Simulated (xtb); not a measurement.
xtb 6.7.1, GFN1-xTB: Zn(NMe2)(acac) (CC1=CC(C)=[O]->[Zn]([O]1)[N](C)C), 24 atoms. The geometry is a generated start, not checked to be a minimum at this level.

```json
{
 "run_flags": "--grad",
 "method": "GFN1-xTB",
 "--acc": "1 (default)",
 "--etemp (K)": "300 (default)",
 "basis_functions": "70",
 "valence_electrons": "60"
}
```

```xyz
24

Zn     0.1421     0.7483     0.4420
N     -0.7519     2.1601     1.1957
C     -0.9455     3.3823     0.4423
C     -0.6913     2.4434     2.6159
H     -1.8854     3.8506     0.7581
H     -0.1353     4.1099     0.6021
H     -1.0109     3.1568    -0.6204
H      0.1215     3.1401     2.8719
H     -1.6368     2.9005     2.9300
H     -0.5510     1.5194     3.1722
C      0.6413    -1.0038    -3.3467
C      0.4907    -0.8893    -1.8487
C      0.5651    -2.0465    -1.0759
C      0.4343    -2.0740     0.3134
C      0.4829    -3.4095     1.0155
O      0.2618    -1.0604     1.0531
O      0.2928     0.2783    -1.3974
H      0.9012    -2.0122    -3.6512
H     -0.2959    -0.7123    -3.8180
H      1.4054    -0.3074    -3.6846
H      0.7232    -2.9843    -1.5839
H     -0.5208    -3.6607     1.3572
H      0.8445    -4.1957     0.3616
H      1.1178    -3.3337     1.8958
```

Charge 0 and multiplicity 1 are set for this test and not shown to be the ground state.

One run each on 1 thread. Values of broydamp tried: 0.02, 0.05, 0.1, 0.2, 0.4 (default), 0.6, 0.8, 1.

How does the count of SCC iterations change with broydamp, and where is it least?

Fewest SCC iterations, within one of each other: 0.4 (default) with 11, 0.6 with 12. The count rises to 19 at 0.05. All converge to one solution.

```json
[
 {"broydamp": "0.02", "SCC iterations": "18", "end": "same solution"},
 {"broydamp": "0.05", "SCC iterations": "19", "end": "same solution"},
 {"broydamp": "0.1", "SCC iterations": "17", "end": "same solution"},
 {"broydamp": "0.2", "SCC iterations": "14", "end": "same solution"},
 {"broydamp": "0.4 (default)", "SCC iterations": "11", "end": "same solution"},
 {"broydamp": "0.6", "SCC iterations": "12", "end": "same solution"},
 {"broydamp": "0.8", "SCC iterations": "13", "end": "same solution"},
 {"broydamp": "1", "SCC iterations": "14", "end": "same solution"}
]
```
